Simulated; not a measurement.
Consider WS2 in the 2H-MoS2 type structure (space group P6_3/mmc, No. 194; layered, stacked along the Cartesian z axis).

```
CELL_PARAMETERS angstrom
      3.16997     0.00000     0.00000
     -1.58498     2.74527     0.00000
      0.00000     0.00000    12.49180
ATOMIC_POSITIONS crystal
  W  0.33333 0.66667 0.25000
  W  0.66667 0.33333 0.75000
  S  0.33333 0.66667 0.62490
  S  0.66667 0.33333 0.12490
  S  0.66667 0.33333 0.37510
  S  0.33333 0.66667 0.87510
```

All numbers come from r2SCAN+rVV10, without spin-orbit coupling.

Base values:

```
Item               Result
---------------  --------
Volume per atom  18.12 Å³
Band gap          1.13 eV
```

The change: the layers are restacked (one layer a cell, next layer shifted by a/√3 one way, start R3m; a/√3 is a third of the long diagonal of a hexagonal layer's cell, and shifts in brackets are in units of the in-plane vectors) and relaxed.

Starting cell:

```
CELL_PARAMETERS angstrom
     -1.58498    -2.74527     0.00000
     -3.16997     0.00000     0.00000
     -1.58498    -0.91509    -6.24590
ATOMIC_POSITIONS crystal
  S  0.33333 0.33333 0.00000
  W  0.75007 0.75007 0.74980
  S  0.50013 0.50013 0.49960
```

### Question
What does the calculation give for the volume per atom after the change?

### Answer
The volume per atom is still 18.12 Å³.

### Question
What does the calculation give for the band gap after the change?

### Answer
The band gap increases by 0.03 eV to 1.16 eV.

Spin-orbit coupling, missing from the scalar runs, can matter with W. Stability against distortions was not tested.
